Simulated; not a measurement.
The parent structure is MgS in the rock salt structure (space group Fm-3m, No. 225; a = 5.1820 Å).

Structures relaxed with the program, PBEsol, PAW, cutoff 420 eV, no spin-orbit coupling.

Base:

Simulated powder pattern, Cu Kα, λ = 1.54184 Å (kinematic, ideal powder, no thermal factors, no anomalous dispersion; the 10 strongest lines at most, above 2 %, up to 2θ = 90°):

```tsv
2θ (°)	I/Imax (%)	hkl
29.86	3.7	(111)
34.62	100	(200)
49.77	66	(220)
62.04	22	(222)
73.04	9.8	(400)
83.41	27	(420)
```

Perturbation: cell and atoms relaxed at a pressure of 10 GPa.

After the change:

Simulated powder pattern, Cu Kα, λ = 1.54184 Å (kinematic, ideal powder, no thermal factors, no anomalous dispersion; the 10 strongest lines at most, above 2 %, up to 2θ = 90°):

```csv
2θ (°),I/Imax (%),hkl
30.94,3.6,(111)
35.88,100,(200)
51.65,65,(220)
64.48,21,(222)
76.05,9.7,(400)
87.06,28,(420)
```

The indices refer to the base's conventional cell; one index is shown for lines that coincide.

Load acts through the strain it causes; cell and atoms are relaxed under it. Stability against distortions was not tested. No other phases were tried under pressure.
